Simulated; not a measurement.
Point defect Sb on the Ga site (Sb_Ga) in spinel ZnGa2O4

Method: PBE, PAW (plane waves to 420 eV). Cell: 56 sites, 1×1×1; final energies on a 2×2×2 Γ-centred mesh. Site at the start: the Ga site. Finite-size correction: monopole term and site-potential alignment. Dielectric constants: PBE linear response of the host. A cell of this size leaves errors of a few tenths of an eV.  Spin–orbit coupling is left out. Each state is the lowest found from its start.

```csv
charge,moment (μB),point group,largest move off a lattice site (Å),image correction with alignment (eV)
+2,not spin-polarised,D3d,0.09,1.24
+1*,quenched,D3d,0.09,–
0†,not spin-polarised,–,0.23,0.00
−1*,quenched,D3d,0.24,–
```

* At this level the carrier isn't localised at the defect: at charge +1 electrons occupy the conduction band; at charge −1 electrons occupy the conduction band. Such a state is shallow or no state of the defect, and this cell gives it no level.

† Not settled in this cell, so no level is given: charge 0: carriers not clearly localised, level within 0.1 eV of a band edge or past it.

Point groups are those of the whole cell at tolerances of 0.03 and 0.1 Å ("near" where only the looser one holds); none is given for unsettled states.

Starting moments that weren't kept: charge +1 began with 1 μB and ended with 0.0; charge −1 began with 1 μB and ended with 0.0.

Flagged in the runs: a doubtful potential alignment, a host whose relaxation on this sampling wasn't shown to rest.

All states together cost roughly 70 core-minutes.
